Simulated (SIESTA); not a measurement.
Worked example: relaxation of the atoms of grey tin (Sn in the diamond structure, Fd-3m, lowered to R-3m by the moved atom; 2 atoms in the cell, lattice held fixed) in SIESTA.

Method of the run: GGA PBE, numerical atomic orbitals DZP, PseudoDojo PBE standard norm-conserving potentials (rewritten from UPF to PSML) (SIESTA).

The change in words: one atom moved by 0.15 angstrom; MD.TypeOfRun: default → Broyden; MD.Steps: default → 40; MD.MaxForceTol: default → 0.02 eV/Ang. Reference geometry:
```xyz
2
Lattice="0.0000 3.2542 3.2542 3.2542 0.0000 3.2542 3.2542 3.2542 0.0000" Properties=species:S:1:pos:R:3 pbc="T T T"
Sn     0.0000     0.0000     0.0000
Sn     1.6271     1.6271     1.6271
```

Reference input (self-consistent single point, DFT, GGA PBE, numerical atomic orbitals DZP, PseudoDojo PBE standard norm-conserving potentials (rewritten from UPF to PSML)): XC.functional = GGA; XC.authors = PBE; potentials = PseudoDojo PBE standard; PAO.BasisSize = DZP; PAO.EnergyShift = 0.005 Ry; MeshCutoff = 350 Ry; kgrid.MonkhorstPack = 7 7 7; OccupationFunction = FD; ElectronicTemperature = 232.09 K; MaxSCFIterations = 150; SCF.Mixer.Method = Pulay; SCF.Mixer.Weight = 0.25. This run's input differs from it in these lines:

```diff
@@ -17,3 +17,3 @@
 %block AtomicCoordinatesAndAtomicSpecies
-     0.000000000    0.000000000    0.000000000  1
+     0.086601675    0.086601675    0.086601675  1
      1.627117000    1.627117000    1.627117000  1
@@ -40,2 +40,5 @@
 Diag.ParallelOverK           true
+MD.TypeOfRun                 Broyden
+MD.Steps                     40
+MD.MaxForceTol               0.02 eV/Ang
 WriteForces                  true
```

Log, with long lists cut:

```
        iscf     Eharris(eV)        E_KS(eV)     FreeEng(eV)     dDmax    Ef(eV) dHmax(eV)
   scf:    1    -4288.239282    -4289.151992    -4289.152621  0.813371 -3.892517  1.740782
   scf:    2    -4289.252259    -4289.203659    -4289.204199  0.051523 -3.936936  1.120741
   scf:    3    -4289.269334    -4289.240993    -4289.241437  0.083854 -4.001089  0.044364
   scf:    4    -4289.241395    -4289.241227    -4289.241682  0.006241 -3.973202  0.033762
   scf:    5    -4289.241204    -4289.241229    -4289.241688  0.005820 -3.967133  0.028688
   scf:    6    -4289.241273    -4289.241253    -4289.241710  0.001629 -3.968674  0.006642
   scf:    7    -4289.241254    -4289.241254    -4289.241711  0.000395 -3.969335  0.000055
   scf:    8    -4289.241254    -4289.241254    -4289.241711  0.000045 -3.969271  0.000381
SCF Convergence by DM+H criterion
max |DM_out - DM_in|         :     0.0000446763
max |H_out - H_in|      (eV) :     0.0003806105
SCF cycle converged after 8 iterations

Using DM_out to compute the final energy and forces

siesta: E_KS(eV) =            -4289.2413

siesta: E_KS - E_eggbox =     -4289.2413

siesta: Atomic forces (eV/Ang):
     1   -0.866767   -0.866767   -0.866767
     2    0.866843    0.866843    0.866843
   Tot    0.000075    0.000075    0.000076
   Max    0.866843
   Res    0.866805    sqrt( Sum f_i^2 / 3N )
   Max    0.866843    constrained

Stress tensor Voigt[x,y,z,yz,xz,xy] (kbar):      -37.09      -37.09      -37.09      -24.48      -24.48      -24.48
(Free)E + p*V (eV/cell)    -4287.6461
Target enthalpy (eV/cell)    -4289.2417

Broyden_optim: max_history for broyden:   5
Broyden_optim: cycle on maxit: T
   [... lines left out ...]
outcell: Cell volume (Ang**3)        :     68.9249
        iscf     Eharris(eV)        E_KS(eV)     FreeEng(eV)     dDmax    Ef(eV) dHmax(eV)
siesta: FreeEng =     -4289.348449
   [... lines left out ...]
siesta:    -0.019828   -0.000278   -0.000278
siesta:    -0.000278   -0.019828   -0.000278
siesta:    -0.000278   -0.000278   -0.019828

siesta: Cell volume =         68.924929 Ang**3

siesta: Pressure (static):
siesta:                Solid            Molecule  Units
siesta:           0.00021596          0.00021394  Ry/Bohr**3
siesta:           0.01982831          0.01964318  eV/Ang**3
siesta:          31.76845729         31.47184758  kBar
```

The run converged. 

Summary of the result:
```
Property                                      Value
------------------------------------  -------------
Free energy E − TS                    -4289.3484 eV
Fermi level (on the code's own zero)       -3.95 eV
Pressure                                   3.18 GPa
Largest force (vector length)            0.014 eV/Å
Relaxation steps                                  4
```

The starting cell has typed, rounded lattice constants, without a prior relaxation at this level. Its lattice was rescaled by up to half a per cent. For this run, on top of that: one atom moved by 0.15 angstrom. Values carry the incompleteness of an atom-centred basis.

Cost on one core of a shared machine: roughly 80 s.
